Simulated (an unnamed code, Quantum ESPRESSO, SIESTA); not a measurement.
FeTe2 (Pnnm, 6 atoms in the cell) computed with different codes at matched settings

Self-consistent single point.

```xyz
6
Lattice="5.2440 0.0000 0.0000 0.0000 6.2428 0.0000 0.0000 0.0000 3.8745" Properties=species:S:1:pos:R:3 pbc="T T T"
Fe     0.0000     0.0000     0.0000
Fe     2.6220     3.1214     1.9372
Te     1.1764     2.2648     0.0000
Te     4.0677     3.9780     0.0000
Te     3.7984     0.8566     1.9372
Te     1.4456     5.3862     1.9372
```

Shared settings, as the unnamed code writes them: kpoints.mp_grid.grid = 3 3 4; magnetization.spin_orbit = true; scf.occupations.method = fermi_dirac; scf.occupations.width = 0.1 eV. Potentials and cutoffs stand in the table.

```
code                                                                                                                                                                         model  pressure (GPa)  largest force (eV/Å)       cutoff
----------------  ----------------------------------------------------------------------------------------------------------------------------------------------------------------  --------------  --------------------  -----------
Quantum ESPRESSO                                                                              PBEsol, spin-orbit coupling, PSlibrary fully relativistic PAW (PBE) pseudopotentials           -3.01                 0.268        55 Ry
SIESTA            GGA PBEsol with spin-orbit coupling, numerical atomic orbitals DZP, PseudoDojo PBEsol fully relativistic norm-conserving potentials (rewritten from UPF to PSML)               –                 0.604  grid 400 Ry
unnamed                                                                                                                   PBEsol with spin-orbit coupling, PAW files made with PBE           -3.60                 0.272       420 eV
```

A dash marks a value that a program does not give, or that is left out as unsure.

The spread over the programs that give each value: pressure within 0.59 GPa; largest force within 0.336 eV/Å.

SIESTA uses small atom-centred bases, whose incompleteness enters pressures, forces and empty levels differently from a plane-wave cutoff. The unnamed code's pressure is given at a fixed set of plane waves, as the other plane-wave codes print theirs; with its correction for the finite basis it is -3.52 GPa. In the force vectors, SIESTA (by 0.349) lies more than 0.08 eV/Å from the median of the plane-wave programs.

The shared mesh is coarse (it stands for a supercell whose shortest vector is 15 Å), so the values are not converged in it.

The starting cell comes from a database of computed structures (which also holds hypothetical and non-ambient phases and stackings), without a prior relaxation at this level.

Left out of this page: FLEUR (not drawn, or without a comparable value).

Keys are those of the unnamed code.
